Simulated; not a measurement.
System: C vacancy in Be2C (Fm-3m) (charge state +2). The step: one C atom jumps into the vacancy from a nearby C site; the atom moves 3.00 Å along (0.00, -0.49, 0.49) of the unit cell; the moving atom starts with neighbours 2 Be at 1.82, 4 Be at 1.88, 2 Be at 1.91 Å and ends with 2 Be at 1.82, 4 Be at 1.88, 2 Be at 1.91 Å. DFT values are from the program (plane-wave PAW, 420 eV unless said) in a cell of 96 host sites, spin-restricted, static, with no finite-size correction. The charge state is imposed; whether it is stable for some Fermi level was not computed. Forms of the defect that were not tried may lie lower. For the PBE band: the saddle point's order was not checked, and it lies on a symmetry element of the cell, where a band can be held.

| Level | Forward barrier (eV) | Cost of the band or of the saddle's single point |
|---|---|---|
| PBE, a 2×2×2 k-point mesh shifted by half a step, band relaxed | 7.09 | roughly 50 core-minutes |
| r2SCAN at 500 eV, a 2×2×2 k-point mesh shifted by half a step, same geometries | 7.53 | about 110 core-seconds (a rough figure) |

The program is an electronic-structure code.
